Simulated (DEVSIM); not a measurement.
Structure: illuminated In0.49Ga0.51P p-on-n cell, one wavelength, at 350 K.

Layer 1 from the left is In0.49Ga0.51P, thickness (μm) 0.180, Na (cm⁻³) 1e18, τn (s) 2.6e-10, τp (s) 4.5e-9, absorption coefficient (cm⁻¹) 13000. Layer 2 from the left is In0.49Ga0.51P, thickness (μm) 4.90, Nd (cm⁻³) 1.4e17, τn (s) 5.1e-9, τp (s) 5.1e-9, absorption coefficient (cm⁻¹) 13000.

Left contact: ohmic, minority electron recombination velocity 60 cm/s. Right contact: ohmic, minority hole recombination velocity 7e5 cm/s. Voltage is applied to the left contact. Recombination: SRH at mid-gap, radiative. Light enters at the left, 3.1e16 photons cm⁻² s⁻¹, one pass, no reflection. Mobility is μmin + (μ − μmin)/(1 + (N/Nref)^α).

The device is made up for the run: typed textbook-type constants, with dimensions and the other settings drawn at random. Values at 300 K; Nc and Nv go as T^1.5, mobilities as T to minus their exponent, the gap by Varshni's rule with the affinity fixed.

In0.49Ga0.51P: gap (eV) 1.89, affinity (eV) 4, permittivity 11.8, Nc (cm⁻³) 9e17, Nv (cm⁻³) 1.3e19, μn (cm²/Vs) 1500, μp (cm²/Vs) 80, μn,min 400, μp,min 15, Nref,n 2e16, Nref,p 1.5e17, αn 0.7, αp 0.8, T exponent of μn 1.66, T exponent of μp 2, B (cm³/s) 1e-10, Varshni α (eV/K) 0.0005, Varshni β (K) 250.

Model (solved in DEVSIM): 1D drift-diffusion, Boltzmann statistics, complete ionisation; no tunnelling, impact ionisation, image-force lowering or self-heating.

### Question
What does the simulation give for the short-circuit current, the open-circuit voltage?

### Answer
short-circuit current 3.21 mA/cm²; open-circuit voltage 1.246 V.
